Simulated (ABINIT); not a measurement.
A self-consistent single point of GaGePt6 (I-42m, 8 atoms in the cell) with ABINIT

Computed with PBEsol, norm-conserving pseudopotentials (PseudoDojo nc-sr-04 PBEsol standard) (plane waves; ABINIT 10.0.3).

This input was run:

```
# GaGePt6, PseudoDojo nc-sr-04 PBEsol standard
pp_dirpath "./"
pseudos "Ga.upf, Ge.upf, Pt.upf"
acell 10.5302054436 10.5302054436 10.5302054436
rprim
        -0.4954009713    0.4954009713    0.7135515085
         0.4954009713   -0.4954009713    0.7135515085
         0.4954009713    0.4954009713   -0.7135515085
natom 8
ntypat 3
znucl 31 32 78
typat 1 2 3 3 3 3 3 3
xcart
         0.0000000000    0.0000000000    0.0000000000
         0.0000000000    0.0000000000    7.5138439791
         2.0651769050    2.0651769050   11.2029910959
         2.0651769050   -2.0651769050    3.8246968622
         3.1514970997    3.1514970997    3.6891471168
        -2.0651769050    2.0651769050    3.8246968622
        -0.0000000000    5.2166740047    0.0000000000
         5.2166740047   -0.0000000000    0.0000000000
ecut 1143 eV
occopt 7
tsmear 0.00734986
nband 84
kptopt 1
ngkpt 5 5 5
nshiftk 1
shiftk 0 0 0
nstep 100
tolvrs 1.0e-12
prtwf 0
prtden 0
prtvol 1
enunit 1
```

Output, abridged:

```
 Symmetries : space group I-4 2 m (#121); Bravais tI (body-center tetrag.)

 -outvars: echo values of preprocessed input variables --------
            acell      1.0530205444E+01  1.0530205444E+01  1.0530205444E+01 Bohr
             ecut      4.20044789E+01 Hartree
           enunit           1
              ixc     -116133
         kptrlatt        5    0    0      0    5    0      0    0    5
          kptrlen      5.21667400E+01
            natom           8
            nband          84
            ngfft          64      64      64
             nkpt          18
            nstep         100
             nsym           8
           ntypat           3
           occopt           7
            rprim     -4.9540097130E-01  4.9540097130E-01  7.1355150850E-01
                       4.9540097130E-01 -4.9540097130E-01  7.1355150850E-01
                       4.9540097130E-01  4.9540097130E-01 -7.1355150850E-01
          spgroup         121
           tolvrs      1.00000000E-12
           tsmear      7.34986000E-03 Hartree
            typat      1  2  3  3  3  3  3  3
             xred      0.0000000000E+00  0.0000000000E+00  0.0000000000E+00
                       5.0000000000E-01  5.0000000000E-01  0.0000000000E+00
                       9.4343000000E-01  9.4343000000E-01  3.9588000000E-01
                       5.6569999999E-02  4.5245000000E-01  0.0000000000E+00
                       5.4755000000E-01  5.4755000000E-01  6.0412000000E-01
                       4.5245000000E-01  5.6569999999E-02  0.0000000000E+00
                       5.0000000000E-01  0.0000000000E+00  5.0000000000E-01
                       0.0000000000E+00  5.0000000000E-01  5.0000000000E-01
            znucl       31.00000   32.00000   78.00000

== DATASET  1 ==================================================================

 Real(R)+Recip(G) space primitive vectors, cartesian coordinates (Bohr,Bohr^-1):
 R(1)= -5.2166740  5.2166740  7.5138440  G(1)=  0.0000000  0.0958465  0.0665438
 R(2)=  5.2166740 -5.2166740  7.5138440  G(2)=  0.0958465  0.0000000  0.0665438
 R(3)=  5.2166740  5.2166740 -7.5138440  G(3)=  0.0958465  0.0958465  0.0000000
 Unit cell volume ucvol=  8.1791761E+02 bohr^3
 Angles (23,13,12)=  1.20607611E+02  1.20607611E+02  8.89507691E+01 degrees

 getcut: wavevector=  0.0000  0.0000  0.0000  ngfft=  64  64  64
         ecut(hartree)=     42.004   => boxcut(ratio)=   2.08355

12 -116133 2 -1 1902                          pspcod,pspxc,lmax,lloc,mmax
     nproj     2     2     2     0

12 -116133 2 -1 1560                          pspcod,pspxc,lmax,lloc,mmax
     nproj     2     2     2     0

12 -116133 3 -1 1358                          pspcod,pspxc,lmax,lloc,mmax
     nproj     2     2     2     2

   2.89734791E+04                                ecore*ucvol(ha*bohr**3)

_setup2: Arith. and geom. avg. npw (full set) are   10636.232   10636.225

--- !BeginCycle
solver: {iscf: 7, nstep: 100, nline: 4, wfoptalg: 0, }
tolerances: {tolvrs: 1.00E-12, }
...

     iter   Etot(hartree)      deltaE(h)  residm     vres2
 ETOT  1  -946.97789925524    -9.470E+02 4.029E-01 8.242E+02
 ETOT  2  -948.88063692191    -1.903E+00 4.197E-02 9.826E+02
 ETOT  3  -949.00816731038    -1.275E-01 1.875E-02 4.269E+01
 ETOT  4  -949.01146159929    -3.294E-03 1.111E-02 8.636E+00
 ETOT  5  -949.01068059784     7.810E-04 6.744E-03 1.412E+01
 ETOT  6  -949.01216019947    -1.480E-03 5.055E-03 4.475E-03
   [... 2 lines left out ...]
 ETOT  9  -949.01216103691    -3.742E-09 1.146E-03 8.735E-08
 ETOT 10  -949.01216103697    -6.344E-11 2.173E-03 2.916E-09
 ETOT 11  -949.01216103698    -9.777E-12 2.304E-03 6.667E-11
 ETOT 12  -949.01216103693     5.559E-11 3.524E-03 2.052E-12
 ETOT 13  -949.01216103695    -2.274E-11 2.440E-03 2.686E-13

 At SCF step   13       vres2   =  2.69E-13 < tolvrs=  1.00E-12 =>converged.

 Cartesian components of stress tensor (hartree/bohr^3)
  sigma(1 1)=  1.46979429E-04  sigma(3 2)=  0.00000000E+00
  sigma(2 2)=  1.46979429E-04  sigma(3 1)=  0.00000000E+00
  sigma(3 3)=  1.12581071E-04  sigma(2 1)=  0.00000000E+00

 ----iterations are completed or convergence reached----

 reduced coordinates (array xred) for    8 atoms
       0.000000000000      0.000000000000      0.000000000000
       0.500000000000      0.500000000000      0.000000000000
       0.943430000001      0.943430000001      0.395880000002
       0.056569999999      0.452450000002      0.000000000000
       0.547549999998      0.547549999998      0.604119999998
       0.452450000002      0.056569999999      0.000000000000
       0.500000000000      0.000000000000      0.500000000000
       0.000000000000      0.500000000000      0.500000000000
 cartesian forces (eV/Angstrom) at end:
    1      0.00000000000000     0.00000000000000     0.00000000000000
    2      0.00000000000000     0.00000000000000     0.00000000000000
    3      0.09810070100182     0.09810070100182     0.04390021977062
    4      0.09810070100182    -0.09810070100182    -0.04390021977062
    5     -0.09810070100182    -0.09810070100182     0.04390021977062
    6     -0.09810070100182     0.09810070100182    -0.04390021977062
    7      0.00000000000000     0.00000000000000     0.00000000000000
    8      0.00000000000000     0.00000000000000     0.00000000000000
 frms,max,avg= 5.9406403E-02 9.8100701E-02   0.000E+00  0.000E+00  0.000E+00 e/A
 length scales= 10.530205443600 10.530205443600 10.530205443600 bohr
              =  5.572344722523  5.572344722523  5.572344722523 angstroms
 Fermi (or HOMO) energy (eV) =  14.00019   Average Vxc (eV)= -14.17018
 Eigenvalues (   eV  ) for nkpt=  18  k points:
 kpt#   1, nband= 84, wtk=  0.00800, kpt=  0.0000  0.0000  0.0000 (reduced coord)
 -84.57297  -84.56187  -84.56187  -84.55444  -84.46605  -84.46465  -38.86595  -38.83498
 -38.83498  -38.82649  -38.77167  -38.75682  -38.75103  -38.75103  -38.61792  -38.61792
 -38.57131  -38.52582  -38.52144  -38.52144  -38.49885  -38.49256  -38.49256  -38.47003
   [... 8 lines left out ...]
 prteigrs : prtvol=0 or 1, do not print more k-points.

--- !EnergyTerms
comment             : Components of total free energy in Hartree
kinetic             :  3.54085257197167E+02
hartree             :  1.55406349316365E+02
xc                  : -1.84350403189281E+02
Ewald energy        : -7.07234121970562E+02
psp_core            :  3.54234688693419E+01
local_psp           : -5.64159591578826E+02
non_local_psp       : -3.81797701550288E+01
internal            : -9.49008811510824E+02
'-kT*entropy'       : -3.34952612478351E-03
total_energy        : -9.49012161036948E+02
total_energy_eV     : -2.58239342017845E+04
band_energy         : -6.78103076707086E+01
...

-Cartesian components of stress tensor (GPa)         [Pressure= -3.9869E+00 GPa]
- sigma(1 1)=  4.32428338E+00  sigma(3 2)=  0.00000000E+00
- sigma(2 2)=  4.32428338E+00  sigma(3 1)=  0.00000000E+00
- sigma(3 3)=  3.31224891E+00  sigma(2 1)=  0.00000000E+00

 Calculation completed.
```

The run converged in 13 iterations.

The starting cell comes from a database of computed structures (which also holds hypothetical and non-ambient phases and stackings), without a prior relaxation at this level. Spin polarisation is off. With a pressure of about -4 GPa the cell is away from its equilibrium volume at this level.

Cost on one core of a shared machine: roughly 10 min.
